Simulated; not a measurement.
Consider Rb in the bcc (W type) structure (space group Im-3m, No. 229; a = 5.748 Å).

The other end (x = 1) is Li in the bcc (W type) structure (space group Im-3m, No. 229): 21.03 Å³/atom, gap zero.

The values are results of plane-wave PAW DFT at the r2SCAN level (unnamed code 500 eV), scalar-relativistic without spin-orbit coupling, not measurements.

Perturbation: a fraction x = 0.667 of the Rb sites is given to Li, ordered in a cell of 3 atoms (starting symmetry I4/mmm) and fully relaxed.

Tabulated Pauling electronegativity and covalent radius: Rb 0.82, 2.20 Å; Li 0.98, 1.28 Å.

Starting cell:

```
CELL_PARAMETERS angstrom
      0.00000    -4.50376     0.00000
      0.00000     0.00000    -4.50376
      6.75564     2.25188     2.25188
ATOMIC_POSITIONS crystal
  Li 0.00000 0.00000 0.00000
  Rb 0.33333 0.33333 0.66667
  Li 0.66667 0.66667 0.33333
```

### Question
How does this affect the mixing energy and deviation of the volume from the linear?

### Answer
The mixing energy amounts to +0.14 eV/atom (to 0.01 eV only: unlike meshes or grids); the deviation of the volume from the linear (Vegard-type) interpolation comes out as -10.3 %.

Each cell is one ordered arrangement of few atoms, which overstates ordering effects compared with a random alloy. No phonon test of stability was made.
